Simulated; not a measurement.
The parent structure is SrTe in the rock salt structure (space group Fm-3m, No. 225).

```yaml
crystal:
  lattice:
    - [0.00000, 3.30333, 3.30333]
    - [3.30333, 0.00000, 3.30333]
    - [3.30333, 3.30333, 0.00000]
  atoms:
    - { symbol: Sr, position: [0.00000, 0.00000, 0.00000] }
    - { symbol: Te, position: [0.50000, 0.50000, 0.50000] }
```

Cartesian axes are those of the cell as printed.

Calculations: Kohn–Sham DFT with the PBEsol functional, run with PAW and 420 eV plane waves, without spin-orbit coupling.

For the base:

```
Item                                 Value
---------------------  -------------------
Smallest direct gap                2.33 eV
Valence-band top at Γ  0.00, 0.00, 0.00 eV
```

Modification: tensor shear ε_xy = +1.71 % (engineering shear γ = 0.0342); the atoms relax in the strained cell.

Task: Estimate the effect on the smallest direct gap and valence-band top at Γ.

Result: The smallest direct gap drops by 0.12 eV (2.33 eV → 2.21 eV); the valence-band top at Γ (three highest levels, from the VBM) becomes 0.00, -0.09, -0.16 eV (base: 0.00, 0.00, 0.00 eV).

Spin-orbit coupling, missing from the scalar runs, can matter with Te. No phonon test of stability was made.
